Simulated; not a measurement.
The reference is TaN in the rock salt structure (space group Fm-3m, No. 225).

```yaml
crystal:
  lattice:
    - [0.00000, 2.19795, 2.19795]
    - [2.19795, 0.00000, 2.19795]
    - [2.19795, 2.19795, 0.00000]
  atoms:
    - { symbol: N, position: [0.00000, 0.00000, 0.00000] }
    - { symbol: Ta, position: [0.50000, 0.50000, 0.50000] }
```

The other end (x = 1) is VN in the rock salt structure (space group Fm-3m, No. 225; ferromagnetic): 8.65 Å³/atom, gap zero.

Level of theory: r2SCAN, no SOC, earlier PAW set.

Before the change:

| Property | Result |
|---|---|
| Shortest interatomic distance | 219.8 pm |
| Magnetic state | not spin-polarised |

The change: a fraction x = 0.333 of the Ta sites is given to V, ordered in a cell of 6 atoms (starting symmetry I4/mmm) and fully relaxed.

Starting cell:

```xyz
6
Lattice="0.0000 -2.1516 -2.1516 0.0000 -2.1516 2.1516 -6.4548 2.1516 0.0000" Properties=species:S:1:pos:R:3 pbc="T T T"
N      0.0000     0.0000     0.0000
N     -4.3032     0.0000     0.0000
N     -2.1516    -2.1516     0.0000
Ta    -4.3032    -2.1516     0.0000
V     -2.1516     0.0000     0.0000
Ta     0.0000    -2.1516     0.0000
```

**Question.** Predict the new mixing energy, shortest interatomic distance and magnetic state.

**Answer.** The mixing energy amounts to -0.09 eV/atom (to 0.01 eV only: unlike meshes or grids); the shortest interatomic distance shrinks by 15.3 pm to 204.5 pm; the magnetic state becomes ferromagnetic (base: not spin-polarised).

Other magnetic orders, which the real material may have, were not ruled out. Each cell is one ordered arrangement of few atoms, which overstates ordering effects compared with a random alloy. Whether these cells are dynamically stable was not tested. Starting moments died away, wholly or in part, for Ta → V; another magnetic solution may exist. Spin-polarised in the final run: Ta2VN3 and VN; the other runs are not. This is not the structure that TaN has at room temperature and ambient pressure.
